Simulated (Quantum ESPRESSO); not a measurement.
Quantum ESPRESSO 7.5, DFT, PBE, plane waves, PseudoDojo 0.5 standard norm-conserving PBE (local tails restored to the Coulomb form): graphene sheet, 1x1, 2 atoms. Basis and mesh were picked for this test and aren't claimed converged.

```
Property                                             Result
------------------------  ---------------------------------
cell                      2.46, 2.46, 14.00 Å; 90, 90, 120°
task                                                    scf
k mesh                                              24×24×1
ecutwfc                                               82 Ry
ecutrho                                              328 Ry
occupations                                        smearing
smearing                                                 mv
degauss                                             0.02 Ry
conv_thr                                           2e-09 Ry
tprnfor                                                true
tstress                                               false
k-point pools (-nk)                                       8
diagonalization                             david (default)
k-points computed                                        61
bands                                                     8
electrons                                                 8
G-vectors of the density                              49791
FFT grid                                          27×27×160
symmetry operations                                      24
```

Settings of this run: mixing_mode = TF, mixing_beta = 0.1, mixing_ndim = 8; 8 ranks.

```
SCF iteration  band solver's avg # of iterations (first pass)  estimated scf accuracy (Ry)
-------------  ----------------------------------------------  ---------------------------
1                                                         6.0                   0.19692903
2                                                         1.2                   0.17084964
3                                                         3.3                   0.01516723
4                                                         4.6                   0.01096706
5                                                         6.0                   0.00859262
6                                                         2.0                   0.00423991
7                                                         6.3                   0.00282574
8                                                         1.2                   0.00232899
9                                                         3.6                   0.00376325
10                                                        1.0                   0.00464695
11                                                        3.0                   0.00099942
12                                                        5.9                   0.00048603
13                                                        4.8                   0.00110185
14                                                        2.3                   0.00036268
15                                                        3.3                   0.00022094
16                                                        3.7                   0.00001970
17                                                        5.9                   0.00007950
18                                                        6.1                   0.00000106
19                                                        4.1                   0.00000289
20                                                        6.7                   0.00000006
21                                                        1.6                   0.00000005
22                                                        5.0                   0.00000011
23                                                        2.0                      9.5E-09
24                                                        2.0                   0.00000001
25                                                        2.0                      6.1E-09
26                                                        2.0                   0.00000001
27                                                        2.0                      7.3E-09
28                                                        2.0                      3.8E-09
29                                                        2.0                      6.4E-09
30                                                        2.0                      6.6E-10
```

It converged after 30 SCF iterations.

### Question
The cycle is slow. Which setting should be changed?

### Answer
This is not unique; one that fits is mixing_beta = 1 (13 SCF iterations) or mixing_beta = 0.7 (15 SCF iterations), all else kept. The other changes of this size gave: mixing_mode = plain (17); mixing_beta = 0.4 (17); mixing_mode = local-TF (19); mixing_beta = 0.2 (23). With more settings changed, the fewest of all runs of this system: mixing_mode = plain (default), mixing_beta = 0.7 (default) (6). The first change moves the result by: energy under 0.001 meV/atom. Counts are of single runs.
